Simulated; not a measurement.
Start of a relaxation of a one-dimensional CaSe body, 2 atoms a period:

```
CELL_PARAMETERS angstrom
     11.00000     0.00000     0.00000
      0.00000    11.00000     0.00000
      0.00000     0.00000     5.36400
ATOMIC_POSITIONS crystal
  Ca 0.50000 0.50000 0.00000
  Se 0.50000 0.50000 0.50000
```

Computed with PBE (plane waves to 420 eV, PAW). Mesh 1×1×56. No spin polarisation. Isolated but for its images some 11 Å away. A hypothetical model. Values not marked SOC lack spin–orbit coupling. Fermi–Dirac width 0.02 eV. The period is free. Symmetry cancels the forces on the atoms, so the chain stays straight and evenly spaced, and whether it would buckle or pair up isn't tested.

Question: What does it relax into, and how much energy is released?

Answer: The free energy falls by 0.014 eV a period.

```
CELL_PARAMETERS angstrom
     11.00000     0.00000     0.00000
      0.00000    11.00000     0.00000
      0.00000     0.00000     5.27984
ATOMIC_POSITIONS crystal
  Ca 0.50000 0.50000 0.00000
  Se 0.50000 0.50000 0.50000
```
